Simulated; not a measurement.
For cubic perovskite CsSnI₃ (cubic high-temperature phase), PBEsol+SOC (plane waves, PAW) gives:

```
Quantity                          Value
-----------------------------  --------
lattice parameter a             6.135 Å
bulk modulus B0                18.0 GPa
band gap at the measured cell   0.10 eV
```

Q: What does HSE06 (plane waves, PAW) give for the same quantities?

A: 
- lattice constant a: 6.260 Å (rises by 2.0 %)
- bulk modulus: 16.6 GPa (shrinks by 7.8 %)
- band gap at the measured cell: 0.68 eV (increases by 0.58 eV)

Changes are worked out from the printed values.

Unless a cell is named, each level is at its own relaxed cell (PBEsol+SOC 46.19, HSE06 49.07 Å³/atom).

Levels without +SOC have no spin–orbit coupling; where heavier elements are present it shifts gaps, mostly down, and can invert bands. Density-functional gaps are differences of (generalised) Kohn–Sham levels.

Caveats: the relaxation could not lower the start's symmetry, so the cell can be a saddle point above a distorted one (PBEsol+SOC, HSE06). The program's density-functional and Hartree–Fock values are scalar-relativistic unless marked +SOC, with PAW data made under PBE.
